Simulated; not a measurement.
Start from KMgF3 in the cubic perovskite structure (space group Pm-3m, No. 221).

```
CELL_PARAMETERS angstrom
      4.05412     0.00000     0.00000
      0.00000     4.05412     0.00000
      0.00000     0.00000     4.05412
ATOMIC_POSITIONS crystal
  K  0.00000 0.00000 0.00000
  Mg 0.50000 0.50000 0.50000
  F  0.50000 0.00000 0.50000
  F  0.00000 0.50000 0.50000
  F  0.50000 0.50000 0.00000
```

Cartesian axes are those of the cell as printed.

Computed with PBE/PAW, no spin-orbit coupling.

It is then changed as follows: uniaxial strain ε_zz = +1.20 %, all other strain components held at zero; the atoms relax in the strained cell.

Q: Predict the stress tensor and what it implies for the stiffness.

A: Stress of the strained cell less that of the base (GPa, compression positive):
```
  -0.45    0.00    0.00
   0.00   -0.45    0.00
   0.00    0.00   -1.36
```

Then −Δσ_ii/ε with ε = 0.0120 gives relaxed-ion elastic constants: C33 ≈ 114 GPa, C13 ≈ 38 GPa and C23 ≈ 38 GPa.

No phonon test of stability was made.
